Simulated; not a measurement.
Response to strain in P

Consider P (space group Cmce, No. 64; a = 3.3227 Å, b = 10.1867 Å, c = 4.1593 Å; layered, stacked along the Cartesian y axis; relaxed with 0.1 eV smearing). Axes: x, y, z lie along a, b, c of the conventional cell.

Strains are applied to the cell and any free atomic positions relax; under biaxial strain the out-of-plane vector relaxes too; under stress the whole cell relaxes.

Level of theory: PBE-D3(BJ) (PAW, without spin-orbit coupling).

Notes on the quantities. pressure: mean of the normal stresses, compression positive.

| change | pressure | volume per atom |
|---|---|---|
| base | 0.0 GPa | 17.60 Å³ |
| biaxial strain +1.00 %, plane normal [001], relaxed out of plane | -0.7 GPa | 17.75 Å³ |
| biaxial strain +1.93 %, plane normal [001], relaxed out of plane | -1.3 GPa | 17.88 Å³ |
| biaxial strain +2.30 %, plane normal [001], relaxed out of plane | -1.5 GPa | 17.94 Å³ |
| isotropic strain −2.29 % | 3.4 GPa | 16.42 Å³ |
| isotropic strain −2.06 % | 3.1 GPa | 16.53 Å³ |
| isotropic strain −0.76 % | 1.1 GPa | 17.20 Å³ |
| uniaxial strain ε_zz = +1.69 % | -0.5 GPa | 17.90 Å³ |
| uniaxial stress, 5 GPa tension along x | – | 17.11 Å³ |
| uniaxial stress, 1 GPa compression along z | – | 17.08 Å³ |

Beyond what the load breaks, stability against distortions was not tested.
